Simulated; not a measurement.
We look at the energy of one form of Be over another. The value is E(A) − E(B), in meV per atom.

A: Be (fcc, Fm-3m), 1 atom in the cell; this is a structure built by hand that this text hasn't matched to a measured one, k-point mesh 32×32×32 on the run's own vectors.
```
Be
1.0
    0.00000     1.57946     1.57946
    1.57946     0.00000     1.57946
    1.57946     1.57946     0.00000
Be
1
Direct
  0.00000   0.00000   0.00000
```

B: Be (hcp, P6₃/mmc), 2 atoms in the cell, k-point mesh 30×30×16 on the run's own vectors.
```
CELL_PARAMETERS angstrom
      2.26438     0.00000     0.00000
     -1.13219     1.96101     0.00000
      0.00000     0.00000     3.56292
ATOMIC_POSITIONS crystal
  Be 0.33333 0.66667 0.75000
  Be 0.66667 0.33333 0.25000
```

All numbers come from an electronic-structure code, plane waves with PAW, the program's default PAW set, cutoff 500 eV. The structures are at rest with PBE; other levels are single points on them. Neutral cells; Fermi-Dirac smearing of at most 0.10 eV in the solids, energies taken to zero width. The lattices are those relaxed with PBE, so at other levels the solids can be strained. A dispersion term (D3(BJ), or D4 for r2SCAN) was computed beside these levels and is taken off wherever the name lacks it. Nuclei at rest; no vibrational terms. No phonons were computed, so the higher form may be unstable once its symmetry is let go.

Problem. Estimate the value that r2SCAN returns for this input.

Solution. 86 meV/atom for A less B, so Be (hcp, P6₃/mmc) (B) lies lower.
